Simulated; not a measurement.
System: Si-vacancy pair (Si on one host Al site, one Al site vacant) in fcc Al (neutral cell). All values below come from PBE, PAW (plane waves to 420 eV).

Settings: 32 host sites, the relaxed PBE lattice, a 4×4×4 k-point mesh shifted by half a step, smearing 0.10 eV, spin-restricted, no image-charge correction. Static, classical nuclei. Forms of the defect that were not tried may lie lower. The start lies 0.12 eV above the lowest site run (PBE). The order of the sites in energy changes with the mesh.

Barriers: single points on a 6×6×6 k-point mesh shifted by half a step at the bands' geometries.

The step: a nearby Al atom hops onto the vacant site (Si-vacancy distance between ideal sites 5.72 → 4.95 Å); the atom moves 2.78 Å along (0.48, 0.00, 0.49) of the unit cell; the moving atom starts with neighbours 4 Al at 2.83, Al at 2.85, Al at 2.87, 4 Al at 2.89, Al at 2.90 Å and ends with 2 Al at 2.82, 2 Al at 2.84, 2 Al at 2.86, 2 Al at 2.88, 3 Al at 2.90 Å.

Question: What migration barrier of this step does PBE, PAW give?

Answer: 0.54 eV forward and 0.57 eV backward. At the saddle the moving atom has neighbours 4 Al at 2.64, Al at 3.07, Al at 3.08, Al at 3.16, Al at 3.18 Å. The saddle point's order was not checked, and it lies on a symmetry element of the cell, where a band can be held.
